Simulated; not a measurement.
Base system: ZnTe in the zinc blende structure (space group F-43m, No. 216; a = 6.115 Å). Axes: x, y, z lie along the cube axes.

Computed with DFT with r2SCAN, PAW potentials and a 500 eV plane-wave cutoff, without spin-orbit coupling, earlier PAW set.

Before the change:

- Valley order = Γ 1.78 eV; L along ⟨111⟩ 2.20 eV; a point along ⟨100⟩, about 0.9 Å⁻¹ from Γ 2.55 eV
- Pressure = 0.01 GPa
- Valence-band top at Γ = 0.00, 0.00, 0.00 eV
- Electron mass = 0.11 mₑ (at Γ)

It is then changed as follows: the cell is stretched by 1.59 % along y with no lateral relaxation, atoms relaxed at fixed cell.

Estimate the effect on the valley order.

The valley order (the lowest conduction-band minima on the path, energy above the VBM, named in the base's zone) becomes Γ 1.68 eV; L along [1-1-1] 2.15 eV; a point along [001], about 0.9 Å⁻¹ from Γ 2.51 eV; a point along [010], about 0.9 Å⁻¹ from Γ 2.63 eV (base: Γ 1.78 eV; L along ⟨111⟩ 2.20 eV; a point along ⟨100⟩, about 0.9 Å⁻¹ from Γ 2.55 eV).

What happens to the pressure?

The pressure (mean of the normal stresses, compression positive) decreases by 0.76 GPa (0.01 GPa → -0.75 GPa).

What does the calculation give for the valence-band top at Γ after the change?

The valence-band top at Γ (three highest levels, from the VBM) becomes 0.00, 0.00, -0.06 eV (base: 0.00, 0.00, 0.00 eV).

How does this affect the electron mass?

The electron mass (principal values) stays 0.11 mₑ (at Γ).

Spin-orbit coupling, missing from the scalar runs, can matter with Te. The levels and masses belong to the bands next to the band gap. The cells carry an imposed strain or load. Effective masses come from finite differences of ±0.01 Å⁻¹. One number stands for values within 4 % of each other. Whether these cells are dynamically stable was not tested.
